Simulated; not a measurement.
Short convergence ladders for SrO (Fm-3m, 2 atoms in the cell)

```
CELL_PARAMETERS angstrom
      0.00000     2.56710     2.56710
      2.56710     0.00000     2.56710
      2.56710     2.56710     0.00000
ATOMIC_POSITIONS crystal
  Sr 0.00000 0.00000 0.00000
  O  0.50000 0.50000 0.50000
```

Base method: PBEsol, default PAW files made with PBE (plane waves).

Base settings: basis.ecutwfc = 420 eV; kpoints.mp_grid.grid = 8 8 8; hamiltonian.xc = pbesol; hamiltonian.pseudopotentials = {kind: paw} (the program's default PAW files); scf.occupations.method = fermi_dirac; scf.occupations.width = 0.05 eV.

The count of work is k-points × plane waves × bands × iterations; it is no time. 

**The force threshold of a relaxation**

On SrO (I4mm, 2 atoms in the cell): one atom moved by 0.15 angstrom.

In this ladder: relax = atoms.

The mesh stays at the base's, so the ladder's end is converged at best in this setting alone.

Only quantities that move along the ladder and can be compared are tabulated.

```tsv
relax.f_tol	free energy less the last step's (meV/atom)	largest force left (eV/Å)	relaxation steps
0.2 eV/Å	2.62	0.1486	2
0.1 eV/Å	0.00	0.0033	3
0.05 eV/Å	0.00	0.0033	3
0.03 eV/Å	0.00	0.0033	4
0.02 eV/Å	0.00	0.0033	4
0.01 eV/Å	0.00	0.0033	4
0.005 eV/Å	0.00	0.0033	4
0.002 eV/Å	0.00	0.0001	5
0.001 eV/Å	0.00	0.0001	5
```

Coarsest relax.f_tol that holds the largest force left within 0.01 eV/Å of the last step, with all finer ones: 0.1 eV/Å; the step before is off by 0.15 eV/Å.

Coarsest relax.f_tol that holds the free energy within 0.1 meV/atom of the last step, with all finer ones: 0.1 eV/Å; the step before is off by 2.6 meV/atom.

**The size of a vacancy's supercell**

On SrO (Fm-3m, 4 atoms in the cell), and larger cells.

Steps: 2 x 1 x 1 supercell, one O atom taken out, nothing relaxed; 2 x 2 x 1 supercell, one O atom taken out, nothing relaxed; and so on, with the mesh thinned in proportion.

Only quantities that move along the ladder and can be compared are tabulated.

| atoms | energy of the cell with the vacancy less the whole one (holds the removed atom on the program's zero: only its change counts) (eV) | count of work / last |
|---|---|---|
| 4 | 564.895 | 0.040 |
| 8 | 564.927 | 0.15 |
| 16 | 564.904 | 0.17 |
| 24 | 564.901 | 0.83 |
| 36 | 564.895 | 1.5 |
| 54 | 564.891 | 1.0 |

State of the energy of the cell with the vacancy less the whole one (holds the removed atom on the program's zero: only its change counts) at the end of the ladder: still drifting one way, by 0.010 eV over the last two steps, so the last step is no safe reference.

On the base run: the starting cell has typed, rounded lattice constants, without a prior relaxation at this level. Its lattice was rescaled by up to half a per cent.

Left out of this page: 1 run of the series stopped by limits of time or memory.

Keys are those of the program.
